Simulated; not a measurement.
A computed series for GaP: response to strain

The parent structure is GaP in the zinc blende structure (space group F-43m, No. 216; a = 5.506 Å). Axes: x, y, z lie along the cube axes.

Strains are applied to the cell and any free atomic positions relax; under biaxial strain the out-of-plane vector relaxes too.

Calculations: plane-wave PAW DFT at the PBE level (unnamed code 420 eV), no spin-orbit coupling.

Notes on the quantities. energy relative to the base: free energy F.

```csv
"biaxial strain, plane normal [001], relaxed out of plane (%)",energy relative to the base (meV/atom)
0,0.0
0.5,0.4
1,?
1.5,3.8
2,6.7
2.5,10.3
3,14.7
```

**Question.** Fit ΔE = Aε² + Bε³ (ε in %) to the rows shown and predict the withheld row.

**Answer.** Least squares on the printed values gives A = 1.74 and B = -0.037 meV/atom (largest residual 0.0 meV/atom); this predicts 1.7 meV/atom, and the run gives 1.7 meV/atom, in agreement.

No phonon test of stability was made.
